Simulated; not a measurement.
# A computed series for KTaO3: response to strain

Base system: KTaO₃ in the cubic perovskite structure (space group Pm-3m, No. 221; a = 4.024 Å). Axes: x, y, z lie along the cube axes.

Strains are applied to the cell and any free atomic positions relax.

Computed with PBE, spin-orbit coupling left out.

Notes on the quantities. energy relative to the base: free energy F; pressure: mean of the normal stresses, compression positive.

| change | energy relative to the base | pressure | band gap | volume per atom | smallest direct gap |
|---|---|---|---|---|---|
| base | 0 meV/atom | 0.01 GPa | 2.16 eV | 13.04 Å³ | 2.78 eV |
| tensor shear ε_xy = +0.67 % | +0.8 meV/atom | 0.01 GPa | (withheld) | 13.03 Å³ | (withheld) |
| tensor shear ε_xy = +1.00 % | +1.6 meV/atom | 0.02 GPa | 2.12 eV | 13.03 Å³ | 2.71 eV |
| tensor shear ε_xy = +2.00 % | (withheld) | 0.07 GPa | 2.08 eV | 13.03 Å³ | 2.62 eV |
| tensor shear ε_xy = +0.33 % | +0.2 meV/atom | 0.01 GPa | 2.15 eV | 13.04 Å³ | 2.76 eV |
| tensor shear ε_xy = +1.67 % | (withheld) | 0.05 GPa | 2.10 eV | 13.03 Å³ | 2.65 eV |

Question: Some entries are withheld; estimate them.

Answer: 
- tensor shear ε_xy = +0.67 %, band gap: 2.14 eV
- tensor shear ε_xy = +0.67 %, smallest direct gap: 2.73 eV
- tensor shear ε_xy = +2.00 %, energy relative to the base: +6.5 meV/atom
- tensor shear ε_xy = +1.67 %, energy relative to the base: +4.5 meV/atom

Spin-orbit coupling, missing from the scalar runs, can matter with Ta. No phonon test of stability was made.
